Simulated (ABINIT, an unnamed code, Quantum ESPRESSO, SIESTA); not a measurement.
# SrAl2 (Imma, 6 atoms in the cell) computed with different codes at matched settings

Self-consistent single point.

```xyz
6
Lattice="-2.4622 4.0568 4.0483 2.4622 -4.0568 4.0483 2.4622 4.0568 -4.0483" Properties=species:S:1:pos:R:3 pbc="T T T"
Sr     2.4622     2.0284     0.4075
Sr     0.0000     2.0284     3.6408
Al     2.4622    -0.5561     2.7477
Al     0.0000     4.6129     1.3006
Al     0.0000     0.5561     6.7961
Al     2.4622     3.5007    -2.7477
```

Shared settings, as the unnamed code writes them: kpoints.mp_grid.grid = 4 4 4; scf.occupations.method = gaussian; scf.occupations.width = 0.1 eV. Potentials and cutoffs stand in the table.

| code | model | pressure (GPa) | largest force (eV/Å) | cutoff |
|---|---|---|---|---|
| Quantum ESPRESSO | LDA (PZ), GBRV 1.5 ultrasoft (LDA) pseudopotentials | -5.37 | 0.180 | 40 Ry |
| SIESTA | LDA PW92, numerical atomic orbitals DZP, PseudoDojo LDA standard norm-conserving potentials (rewritten from UPF to PSML) | -0.57 | 0.114 | grid 300 Ry |
| unnamed code | LDA (PW92), PAW files made with PBE | -5.25 | 0.178 | 420 eV |
| ABINIT | LDA (PW92), norm-conserving pseudopotentials (PseudoDojo nc-sr-04 LDA standard) | -5.31 | 0.179 | 925 eV |

Size of the force on each atom (eV/Å): Sizes of forces hide their directions.

```json
[
 {"code": "Quantum ESPRESSO", "Sr1": "0.180", "Sr2": "0.180", "Al3": "0.070", "Al4": "0.070", "Al5": "0.070", "Al6": "0.070"},
 {"code": "SIESTA", "Sr1": "0.075", "Sr2": "0.075", "Al3": "0.114", "Al4": "0.114", "Al5": "0.113", "Al6": "0.113"},
 {"code": "unnamed code", "Sr1": "0.178", "Sr2": "0.178", "Al3": "0.066", "Al4": "0.066", "Al5": "0.066", "Al6": "0.066"},
 {"code": "ABINIT", "Sr1": "0.179", "Sr2": "0.179", "Al3": "0.069", "Al4": "0.069", "Al5": "0.069", "Al6": "0.069"}
]
```

The spread over the programs that give each value: pressure within 4.80 GPa; largest force within 0.066 eV/Å.

SIESTA uses small atom-centred bases, whose incompleteness enters pressures, forces and empty levels differently from a plane-wave cutoff. The unnamed code's pressure is given at a fixed set of plane waves, as the other plane-wave codes print theirs. The same LDA comes in different parametrisations, which differ slightly. In the pressure, SIESTA (by 4.75) lies more than 1 GPa from the median of the plane-wave programs. In the size of the force on Sr, SIESTA (0.075 eV/Å) lies well below the plane-wave programs (0.178 to 0.180 eV/Å), which agree closely with each other.

On the base mesh (6 6 6) the same programs gave: the unnamed code pressure -5.25 GPa; Quantum ESPRESSO pressure -5.37 GPa; ABINIT pressure -5.32 GPa; SIESTA pressure -0.61 GPa. The forces are less converged with the mesh than the pressures: the unnamed code's largest force falls from 0.178 eV/Å on the 4 4 4 mesh to 0.150 eV/Å on the 6 6 6 mesh.

The starting cell comes from a database of computed structures (which also holds hypothetical and non-ambient phases and stackings), without a prior relaxation at this level. Its lattice was rescaled by a random factor within 2.5 % of one.

Left out of this page: CP2K (on another mesh); Elk and FLEUR (not drawn, or without a comparable value).

Keys are those of the unnamed code.
